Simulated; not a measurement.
```
CELL_PARAMETERS angstrom
     27.00000     0.00000     0.00000
      0.00000    24.50000     0.00000
      0.00000     0.00000     2.70717
ATOMIC_POSITIONS crystal
  W  0.21846 0.50000 0.96971
  W  0.26118 0.40773 0.31142
  W  0.26118 0.59227 0.31142
  W  0.30808 0.31821 0.68859
  W  0.30782 0.50000 0.66129
  W  0.30808 0.68179 0.68859
  W  0.35923 0.23130 0.03029
  W  0.35482 0.40763 0.00000
  W  0.35482 0.59237 0.00000
  W  0.35923 0.76870 0.03029
  W  0.40391 0.31659 0.33872
  W  0.40433 0.50000 0.33643
  W  0.40391 0.68341 0.33872
  W  0.45310 0.22594 0.68858
  W  0.45216 0.40869 0.66357
  W  0.45216 0.59131 0.66357
  W  0.45310 0.77406 0.68858
  W  0.50000 0.31525 0.00000
  W  0.50000 0.50000 0.00000
  W  0.50000 0.68475 0.00000
  W  0.54690 0.22594 0.31142
  W  0.54784 0.40869 0.33643
  W  0.54784 0.59131 0.33643
  W  0.54690 0.77406 0.31142
  W  0.59609 0.31659 0.66128
  W  0.59567 0.50000 0.66357
  W  0.59609 0.68341 0.66128
  W  0.64077 0.23130 0.96971
  W  0.64518 0.40763 0.00000
  W  0.64518 0.59237 0.00000
  W  0.64077 0.76870 0.96971
  W  0.69192 0.31821 0.31141
  W  0.69218 0.50000 0.33871
  W  0.69192 0.68179 0.31141
  W  0.73882 0.40773 0.68858
  W  0.73882 0.59227 0.68858
  W  0.78154 0.50000 0.03029
```

Calculation: PBE (plane waves to 420 eV, PAW). Mesh 1×1×22. No spin polarisation, so a magnetic state wasn't tested. Periodic along z alone, with about 11 Å of vacuum beside it. A model structure. Symmetry and one short period hold its shape; lower forms weren't sought. Values not marked SOC lack spin–orbit coupling. Buckling under compression is shut out by symmetry and the short period.

Task: Say what this body is, and give its properties.

Result: Bare W wire along [111], 37 atoms a period. An idealised model, cut from the bulk lattice.
largest distance between nuclei across the axis: 15.20 Å
energy over the bulk W: +820 meV/atom
PBE gap: none (under 0.01 eV)
work function (PBE): 4.60 eV
axial stiffness dF/dε: 887 nN
